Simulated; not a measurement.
The starting structures come from a database of crystals and need not be the phases stable at ambient conditions.

 Where the default PAW files enter, the runs use the earlier of the program's two default sets.

Given:

```
CELL_PARAMETERS angstrom
      6.08426     0.00000     0.00000
     -2.67803     5.46319     0.00000
      1.70312     2.73159     5.16295
ATOMIC_POSITIONS crystal
  V  0.75000 0.25000 0.50000
  V  0.50000 0.50000 0.00000
  Bi 0.00000 0.00000 0.00000
  Bi 0.25000 0.75000 0.50000
  O  0.32928 0.51081 0.81847
  O  0.76081 0.07928 0.31847
  O  0.32928 0.14775 0.18153
  O  0.39775 0.07928 0.68153
  O  0.92072 0.60225 0.31847
  O  0.48919 0.67072 0.18153
  O  0.92072 0.23919 0.68153
  O  0.85225 0.67072 0.81847
```

Space group of this cell: I4_1/amd. The cell is taken as given; by r2SCAN its mean pressure is -0.8 GPa.

Level of theory: r2SCAN (plane waves, PAW).

The current runs along the normal of the first two printed vectors; no spin-orbit coupling. Scaled by the factor s: all lengths (ions clamped). Meshes 6×6×6 and 6×6 across the current in all rows.

```json
[
 {"s": "0.98", "mean pressure (GPa)": "10.5", "band gap (eV)": "2.68"},
 {"s": "1.00", "mean pressure (GPa)": "-0.8", "band gap (eV)": "2.78"},
 {"s": "1.02", "mean pressure (GPa)": "-9.5", "band gap (eV)": "?"}
]
```

### Question
Take the slope of the band gap against ln s from the two given rows, extrapolate to s = 1.02, and say what the run there gives.

### Answer
Slope = (2.68 − 2.78) / ln 0.98 = 4.95 eV. The line gives 2.78 + (4.95) × ln 1.02 = 2.88 eV. The run gives 2.85 eV, slightly under the line: the gap widens less on expansion than the slope from compression predicts.
